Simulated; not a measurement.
A 97-atom cell of Cu interstitial in alpha cristobalite, charge 0, off equilibrium (a step of a relaxation). These are PBE, PAW (plane waves to 420 eV) values and carry that method's errors. 2×2×2 shifted k-points, spin-polarised from a moment of 1 μB. The relaxation began from the geometry relaxed at the charge before, with small random moves. Other starts of this defect can end lower.

```
97
Lattice="10.166 0.000 0.000 0.000 10.166 0.000 0.000 0.000 14.198" Properties=species:S:1:pos:R:3 pbc="T T T"
Si     1.090     4.064     1.788
Si     1.509     1.530    -0.005
Si     3.695     3.596     3.545
Si     4.054     1.026     5.324
O      0.425     0.992     5.939
O      1.198     0.501     1.212
O      1.346     3.047     0.552
O      2.185     3.844     2.973
O      3.005     1.236     6.548
O      3.831     2.075     4.101
O      4.078     4.650     4.727
O      4.672     3.785     2.265
Si     1.025     3.983     8.866
Si     1.488     1.377     7.112
Si     3.554     3.571    10.664
Si     4.036     1.043    12.428
O      0.504     1.307    12.935
O      1.303     0.403     8.395
O      1.246     2.891     7.677
O      2.035     3.720    10.105
O      3.039     1.341    13.677
O      3.754     2.043    11.178
O      3.761     4.578    11.922
O      4.585     3.893     9.451
Si     1.018     9.154     1.777
Si     1.472     6.602     0.007
Si     3.587     8.690     3.494
Si     4.082     6.184     5.272
O      0.428     6.380     5.846
O      1.185     5.589     1.244
O      1.265     8.121     0.547
O      2.050     8.890     3.003
O      3.006     6.401     6.471
O      3.769     7.160     4.010
O      3.908     9.687     4.734
O      4.563     8.964     2.224
Si     1.056     9.055     8.916
Si     1.500     6.548     7.064
Si     3.572     8.647    10.699
Si     4.009     6.094    12.453
O      0.473     6.327    12.954
O      1.266     5.465     8.253
O      1.342     8.035     7.689
O      2.037     8.774    10.181
O      3.004     6.421    13.690
O      3.787     7.123    11.218
O      3.826     9.674    11.933
O      4.592     8.944     9.469
Si     6.187     4.017     1.741
Si     6.598     1.501    -0.042
Si     8.694     3.581     3.594
Si     9.059     0.999     5.386
O      5.559     1.187     5.914
O      6.316     0.478     1.190
O      6.450     3.035     0.471
O      7.208     3.714     2.963
O      8.082     1.318     6.644
O      8.860     2.076     4.186
O      8.835     4.651     4.818
O      9.776     3.833     2.408
Si     6.096     4.068     8.882
Si     6.550     1.502     7.159
Si     8.652     3.607    10.643
Si     9.152     1.071    12.404
O      5.574     1.228    12.924
O      6.272     0.523     8.425
O      6.352     3.038     7.652
O      7.132     3.812    10.108
O      8.126     1.305    13.639
O      8.834     2.077    11.165
O      8.937     4.610    11.888
O      9.663     3.887     9.403
Si     6.092     9.115     1.693
Si     6.565     6.552    -0.012
Si     8.599     8.682     3.526
Si     9.061     6.181     5.330
O      5.561     6.492     5.864
O      6.342     5.565     1.260
O      6.337     8.096     0.450
O      7.099     8.794     2.923
O      8.084     6.465     6.593
O      8.802     7.164     4.067
O      8.746     9.689     4.791
O      9.670     9.009     2.349
Si     6.120     9.162     8.961
Si     6.562     6.652     7.132
Si     8.683     8.686    10.668
Si     9.115     6.135    12.423
O      5.544     6.200    12.973
O      6.249     5.582     8.313
O      6.437     8.152     7.732
O      7.141     8.917    10.203
O      8.094     6.397    13.658
O      8.837     7.155    11.192
O      9.033     9.702    11.886
O      9.674     8.916     9.400
Cu     1.302     3.767     5.330
```

Problem. Which atoms (counted from 1) feel the largest forces, and how much energy is released by the end of this relaxation?

Solution. 
| atom | Fx | Fy | Fz | size (eV/Å) |
|---|---|---|---|---|
| Si51 | 0.21 | -0.02 | 0.14 | 0.25 |
| Si38 | -0.03 | -0.19 | -0.12 | 0.23 |
| Si3 | -0.14 | 0.00 | 0.08 | 0.16 |
| Si14 | -0.04 | 0.12 | -0.09 | 0.15 |
Relaxation lowers the energy by 0.033 eV.
